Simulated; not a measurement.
Checking a run of the unnamed code on a sheet of TaS2 (3 atoms in the cell). The aim is a self-consistent single point with DFT, LDA (PW92), plane waves, default PAW files made with PBE.

Cell that was meant: a = 3.5796 Å, b = 3.5796 Å, c = 16.9203 Å, α = 90.00°, β = 90.00°, γ = 120.00°.

Part of the input:

```yaml
  occupations:
    method: gaussian
    width: 0.2 eV
  max_iter: 40
  convergence:
    dr2_threshold: 1.0e-22 eV
output:
  forces: true
  eigenvalues: true
```

The program printed (abridged):

```
   [... lines left out ...]
PAW frozen core: S, regenerated for the run's functional, and the local potential with it
Initial density: superposition of atomic densities (neutral atoms: chi_scale 0, normalization atom), corrected by the library's trained network
Initial wavefunctions: pseudopotential atomic-orbital guess
Eigensolver: davidson
Functional: x = slater, c = lda
SCF iter   1: F=—  HF=-11424.368234 eV  |F-HF|=—  |Δ(HF+E_count)|=         —  Δρ=4.75e-3  dr2=1.02e-1  ethr=1.77e-3  ⟨swp⟩=8.1  Hψ=1691  notcnv=0
all-band conjugate gradients solve this SCF's bands
preconditioner: auto → LDOS
SCF iter   2: F=—  HF=-11424.353076 eV  |F-HF|=—  |Δ(HF+E_count)|=   1.52e-2  Δρ=1.92e-3  dr2=8.64e-3  ethr=4.07e-4  ⟨swp⟩=1.9  Hψ=433  notcnv=0
   [... lines left out ...]
SCF iter  15: F=—  HF=-11424.351892 eV  |F-HF|=—  |Δ(HF+E_count)|=  1.82e-12  Δρ=5.97e-13  dr2=1.10e-21  ethr=9.19e-19 (applied; sched 1.00e-12)  ⟨swp⟩=1.0  Hψ=272  notcnv=0
SCF iter  16: F=—  HF=-11424.351892 eV  |F-HF|=—  |Δ(HF+E_count)|=  1.82e-12  Δρ=2.02e-13  dr2=1.19e-22  ethr=9.19e-19 (applied; sched 1.00e-12)  ⟨swp⟩=1.0  Hψ=272  notcnv=0
SCF iter  17: F=-11424.351892 eV  HF=-11424.351892 eV  |F-HF|=0.00e0  |Δ(HF+E_count)|=    0.00e0  Δρ=5.60e-14  dr2=1.28e-23  ethr=1.00e-12  ⟨swp⟩=1.0  Hψ=336  notcnv=0
SCF 1 converged in 17 iterations: F = -11424.351892 eV  dr2 = 1.28e-23
Free energy (F): -11424.351892 eV
Internal energy: -11424.316005 eV  (E = F + TS)
E sigma→0 (E₀):  -11424.333949 eV
Entropy (-TS):   -0.035887 eV (-11.962 meV/atom)
Fermi energy:    -0.607931 eV
--- Forces (eV/Å), atoms counted from 1 ---
  atom   1  Ta    -0.00000000    -0.00000000     0.00000000
  atom   2  S     -0.00000000    -0.00000000    -0.78176776
  atom   3  S      0.00000000     0.00000000     0.78176776
--- Stress (GPa, compression-positive) ---
       -5.506666       0.000000      -0.000000
       -0.000000      -5.506666      -0.000000
        0.000000      -0.000000      -1.948623
  P = ⅓ Tr σ = -4.3207 GPa (-43.207 kbar)
  The stress holds the Pulay correction. Without it, at fixed plane waves, as pw.x and ABINIT print it: P = -4.3275 GPa
```

Is this run sound? If not, what is wrong?

The results can be used. The input holds a threshold far tighter than needed, beside a limit on iterations, which can do harm: each further decade of the residual costs iterations, and near the noise of double precision and of the grids the loop may never get there. Here it did none. The run converged in 17 iterations, and against the sound input the free energy is nearly the same (within 1 meV/atom) and the largest force stays at 0.782 eV/Å. It cost iterations: the sound input took 7.

An input that runs soundly differs in these lines (not the only fix; some lines may just follow from the change or write a value another way):
```diff
-  max_iter: 40
-  convergence:
-    dr2_threshold: 1.0e-22 eV
```

With that input, the run converged in 7 iterations: free energy E − TS (on the zero of these files) -11424.3519 eV; Fermi level (on the code's own zero) -0.61 eV; pressure averaged over the cell with its vacuum -4.32 GPa; largest force (vector length) 0.782 eV/Å (DFT, LDA (PW92), plane waves, default PAW files made with PBE).

On the sound input: the starting cell was generated: these elements placed on a structure prototype, without a prior relaxation; it need not be a known phase or ordering of this composition. Its lattice was rescaled in the plane by a random factor within 2.5 % of one. Spin-orbit coupling is off. Spin polarisation is off; with an odd number of electrons in the cell that forces a metal, and a magnetic state may lie lower.

Keys are those of the unnamed code.
